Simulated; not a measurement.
Troubleshooting the program: a failed run on BaLaMnInO6 (F-43m, 10 atoms in the cell). The aim is a self-consistent single point with DFT, LDA (PW92), plane waves, default PAW files made with PBE.

Cell that was meant: a = 5.9761 Å, b = 5.9761 Å, c = 5.9761 Å, α = 60.00°, β = 60.00°, γ = 60.00°.

Part of the input:

```yaml
# BaLaMnInO6
crystal:
  lattice:
    - [0.00000000, 2.23616000, 2.23616000]
    - [2.23616000, 0.00000000, 2.23616000]
    - [2.23616000, 2.23616000, 0.00000000]
  atoms:
    - { symbol: Ba, position: [0.75000000, 0.75000000, 0.75000000] }
    - { symbol: La, position: [0.00000000, 0.00000000, 0.00000000] }
```

Output (repeated stretches shortened):

```
SCF iter   1: F=—  HF=-23607.158212 eV  |F-HF|=—  |Δ(HF+E_count)|=         —  Δρ=6.42e-1 (↑6.41e-1 ↓6.42e-1)  dr2=2.12e2  dr2_m=1.58e1  M=0.242 μB ∫|m|=0.401 μB  β_m=0.30  ethr=3.10e-3  ⟨swp⟩=34.9  Hψ=15990  notcnv=0
Mixer restart at iter 1: flushing history
all-band conjugate gradients solve this SCF's bands
preconditioner: auto → Kerker (q_TF=auto, 3.408 Å⁻¹)
   [... lines left out ...]
SCF iter  18: F=—  HF=-23760.174392 eV  |F-HF|=—  |Δ(HF+E_count)|=   9.00e-8  S|Δr|=    0.00e0  Δρ=1.47e-5 (↑1.47e-5 ↓1.44e-5)  dr2=1.82e-7  dr2_m=1.01e-11  M=0.000 μB ∫|m|=0.000 μB  β_m=0.80  ethr=5.41e-10  ⟨swp⟩=6.0  Hψ=3118  notcnv=0  defer=74
SCF iter  19: F=-23760.174392 eV  HF=-23760.174392 eV  |F-HF|=1.51e-8  |Δ(HF+E_count)|=   5.43e-9  S|Δr|=    0.00e0  Δρ=4.72e-6 (↑4.72e-6 ↓4.71e-6)  dr2=1.88e-8  dr2_m=1.23e-11  M=0.000 μB ∫|m|=0.000 μB  ethr=1.18e-10  ⟨swp⟩=62.6  Hψ=25925  notcnv=0
Error: refused after 19 iterations: one_centre_occupation = 2.98e0 (threshold 2.00e0); read on the Mn atom at site 2 (counted from 0), in its partial waves of l = 1. The loop had accepted its state. The figure is how many electrons the atom's PAW partial-wave expansion lays in one spin orbital inside its sphere. Of a state that the partial waves describe, at an atom whose sphere does not reach far into another's, it is at most what a level can hold: about one, and more with the corrected tetrahedra; the threshold leaves room over one. Most likely the run has filled a ghost state, a level that the dataset's projectors bind and the atom lacks (a dataset that is sound under one [...]
```

### Question
Find the mistake and give the fix.

### Answer
The fault is this: lattice multiplied by the bohr radius once too often. 1 bohr is 0.529 Å, so a mix-up scales every length by 1.89 or 0.529 and the volume by 6.75 or 0.148. To fix it, give the lengths in the unit that the key or card expects. The run ended without a result after 19 iterations.

The sound input it was made from differs as follows (other fixes are possible):
```diff
-    - [0.00000000, 2.23616000, 2.23616000]
-    - [2.23616000, 0.00000000, 2.23616000]
-    - [2.23616000, 2.23616000, 0.00000000]
+    - [0.00000000, 4.22573000, 4.22573000]
+    - [4.22573000, 0.00000000, 4.22573000]
+    - [4.22573000, 4.22573000, 0.00000000]
```

With that input, the run converged in 19 iterations: free energy E − TS (on the zero of these files) -24490.4669 eV; Fermi level (on the code's own zero) 8.29 eV; pressure -12.04 GPa; largest force (vector length) 1.220 eV/Å; size of the cell's spin moment 1.97 μB (DFT, LDA (PW92), plane waves, default PAW files made with PBE).

On the sound input: the starting cell comes from a database of computed structures (which also holds hypothetical and non-ambient phases and stackings), without a prior relaxation at this level. With one magnetic atom in the cell only a parallel order is possible. With a pressure of about -12 GPa the cell is away from its equilibrium volume at this level. Forces in this geometry exceed 1 eV/Å. The program's pressure includes its estimate of the finite-basis (Pulay) stress. Without the estimate this run gives -12.70 GPa.
